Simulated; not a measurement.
# Response to strain in Ti

Consider Ti in the hcp (Mg type) structure (space group P6_3/mmc, No. 194; relaxed with 0.1 eV smearing).

```
Ti
1.0
    2.86439     0.00000     0.00000
   -1.43219     2.48063     0.00000
    0.00000     0.00000     4.53728
Ti
2
Direct
  0.66667   0.33333   0.75000
  0.33333   0.66667   0.25000
```

Cartesian axes are those of the cell as printed.

Strains are applied to the cell and any free atomic positions relax.

Method: DFT with LDA, PAW potentials and a 420 eV plane-wave cutoff, scalar-relativistic without spin-orbit coupling.

Candidates:
(a) uniaxial strain ε_xx = +0.50 %
(b) uniaxial strain ε_xx = −3.00 %
(c) uniaxial strain ε_xx = −1.00 %
(d) uniaxial strain ε_xx = +1.50 %
(e) uniaxial strain ε_xx = −2.00 %

Notes on the quantities. energy relative to the base: free energy F.

Question: Order them by energy relative to the base, highest first.

Answer: (b) uniaxial strain ε_xx = −3.00 % (+8.1 meV/atom), (e) uniaxial strain ε_xx = −2.00 % (+3.5 meV/atom), (d) uniaxial strain ε_xx = +1.50 % (+1.9 meV/atom), (c) uniaxial strain ε_xx = −1.00 % (+0.9 meV/atom), (a) uniaxial strain ε_xx = +0.50 % (+0.2 meV/atom)

No phonon test of stability was made. All final runs are without spin polarisation.
